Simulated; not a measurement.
Consider SiC in the wurtzite structure (space group P6_3mc, No. 186).

```xyz
4
Lattice="3.0759 0.0000 0.0000 -1.5380 2.6638 0.0000 0.0000 0.0000 5.0477" Properties=species:S:1:pos:R:3 pbc="T T T"
Si     1.5380     0.8879     0.0026
Si     0.0000     1.7759     2.5264
C      1.5380     0.8879     3.1532
C      0.0000     1.7759     0.6294
```

Calculations: unnamed code, PBEsol, PAW, cutoff 420 eV, no SOC.

One change was made to it. Results:

The band gap becomes zero (base: 2.12 eV); the volume per atom decreases by 1.16 Å³ (10.34 Å³ → 9.18 Å³).

Problem. Name the change that was made.
(A) Si → Mn
(B) C → Te
(C) Si → Pb

Solution. A, Si → Mn. For comparison, the volume per atom in the other runs: C → Te gives 29.37 Å³; Si → Pb gives 18.27 Å³.

The magnetic state is the one reached from the starting moments; the real material's order can differ, and small cells can't hold many antiferromagnetic ones. With Pb and Te present, leaving out spin-orbit coupling can change the band edges. Stability against distortions was not tested. As relaxed here, MnC, SiTe and PbC are hypothetical phases, not in the database extracts checked. Spin-polarised in the final run: MnC; the other runs are not. MnC (to P6_3/mmc) and SiTe (to P6_3/mmc) changed shape or symmetry markedly on relaxing and may have left the parent's structure type. A zero or small gap of PbC can be the functional's error rather than a property of the material.
